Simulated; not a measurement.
A periodic model of amorphous carbon (C$_{100}$):

```
C
1.0
    9.17929     0.00000     0.00000
    0.00000     9.17929     0.00000
    0.00000     0.00000     9.17929
C
100
Direct
  0.61830   0.76003   0.38410
  0.11942   0.95227   0.05005
  0.88987   0.53387   0.47538
  0.60784   0.85401   0.16961
  0.70494   0.12006   0.21404
  0.72603   0.15880   0.55555
  0.93694   0.41613   0.06034
  0.00112   0.89827   0.49841
  0.87667   0.78020   0.16379
  0.40268   0.52758   0.44491
  0.97678   0.95557   0.81203
  0.33041   0.11044   0.50705
  0.75749   0.17294   0.07526
  0.18999   0.05783   0.94847
  0.58199   0.77607   0.95271
  0.60965   0.79151   0.52433
  0.28572   0.64465   0.65311
  0.88106   0.96789   0.55451
  0.52348   0.91040   0.57841
  0.11310   0.34922   0.50434
  0.97005   0.01493   0.10120
  0.72948   0.54551   0.94542
  0.10204   0.71712   0.83067
  0.38816   0.36908   0.20805
  0.41464   0.39380   0.86519
  0.79116   0.05579   0.46043
  0.02369   0.66066   0.95541
  0.03786   0.91232   0.34029
  0.29365   0.27984   0.86021
  0.45259   0.43315   0.70595
  0.68011   0.68316   0.60197
  0.42719   0.98783   0.48111
  0.91609   0.24902   0.72911
  0.98386   0.28728   0.13509
  0.34534   0.49922   0.97401
  0.53405   0.84622   0.29333
  0.35242   0.23395   0.58762
  0.52004   0.03184   0.97118
  0.12887   0.25446   0.38443
  0.63065   0.66762   0.73912
  0.08675   0.07705   0.83626
  0.17053   0.00812   0.32490
  0.56957   0.29325   0.39217
  0.50141   0.28379   0.65122
  0.05213   0.51224   0.01509
  0.79359   0.41489   0.00064
  0.91501   0.16338   0.09203
  0.93973   0.76848   0.01770
  0.61245   0.25843   0.53037
  0.30136   0.16598   0.95871
  0.53412   0.92033   0.73140
  0.60690   0.52401   0.26998
  0.10980   0.29309   0.22907
  0.56223   0.90181   0.03284
  0.28388   0.71481   0.08375
  0.45411   0.17072   0.02628
  0.77359   0.56603   0.57069
  0.05456   0.83019   0.74431
  0.54839   0.19561   0.78335
  0.52714   0.04700   0.81660
  0.90876   0.93935   0.23542
  0.96317   0.68820   0.26110
  0.31380   0.65327   0.94042
  0.32026   0.61776   0.34579
  0.98274   0.43241   0.54350
  0.22082   0.32314   0.61115
  0.54012   0.28264   0.92397
  0.69815   0.54413   0.80362
  0.79178   0.03446   0.30645
  0.96888   0.91478   0.97163
  0.24543   0.66957   0.80159
  0.19397   0.45144   0.03736
  0.41922   0.49954   0.11462
  0.78025   0.47618   0.69137
  0.58134   0.20521   0.26354
  0.69765   0.29578   0.99944
  0.38928   0.53598   0.60301
  0.80038   0.14429   0.69971
  0.48793   0.42614   0.35111
  0.56899   0.78632   0.80528
  0.20683   0.70182   0.39771
  0.19380   0.71766   0.54867
  0.41485   0.93098   0.33810
  0.05699   0.20868   0.77273
  0.87093   0.61366   0.34683
  0.22335   0.36544   0.16813
  0.18300   0.29936   0.76042
  0.33860   0.61952   0.18999
  0.20186   0.83843   0.15001
  0.46792   0.23287   0.17225
  0.72062   0.73502   0.16491
  0.86230   0.00222   0.70514
  0.56386   0.55054   0.13294
  0.71023   0.64781   0.30747
  0.90316   0.38981   0.67441
  0.28289   0.93725   0.25903
  0.10328   0.76760   0.28680
  0.20568   0.12708   0.41250
  0.65168   0.65152   0.03864
  0.08963   0.82139   0.59677
```

Method: PBE, scalar-relativistic without spin-orbit coupling (plane waves to 420 eV, PAW). Neutral PBE cell, which sets geometry, pressure and energy: sampling: a 2×2×2 Γ-centred mesh; Fermi-Dirac width 0.05 eV; no spin polarisation.

A CHGNet melt-quench gave the starting glass, which DFT then relaxed. The hot cell started wider than the set density and was brought back towards it in steps. It is the lowest in DFT energy of 2 quenches. It is a model cell: composition and starting density were chosen by hand, and all elements were melted together. No dispersion term was used. Its density started from a set value of 2.74 and ended at 2.58 g/cm³. The quench (nominally 310 K/ps over its main leg) was far faster than any real one, so the model tends to hold more defects than a real film. A cell of this size samples the disorder only roughly. The volume was held where the preparation left it.

Question: Give the pressure, the energy against reference phases and the spacing of the highest filled and lowest empty levels.

Answer: 
```yaml
Pressure on a 2×2×2 Γ-centred mesh: 13.21 GPa
Largest force and stress component on that mesh (the relaxation ran on one k-point at (1/4, 1/4, 1/4)): 0.35 eV/Å and 17.4 GPa
Energy relative to graphite (lowest mix at this level among the phases computed, not always the ambient ones): 0.621 eV/atom
Gap on a 2×2×2 Γ-centred mesh (PBE): within the smearing (under twice its width)
```

Question: At PBE and the zone centre, how localised are the states just below and above the Fermi level (participation number: the atoms over which a state spreads)?

Answer: The highest filled state is spread over 20.1 atoms' worth, largest on C30, with weights by element (charge in smoothed Voronoi cells) C 1.00. The lowest empty state is spread over 31.0 atoms' worth, largest on C59, with weights by element (charge in smoothed Voronoi cells) C 1.00.

The levels at the Fermi energy are partly filled. A closed spacing in one fast-quenched cell at PBE doesn't show the material to be a metal.

Neighbours within C-C 1.78 Å count as bonded.
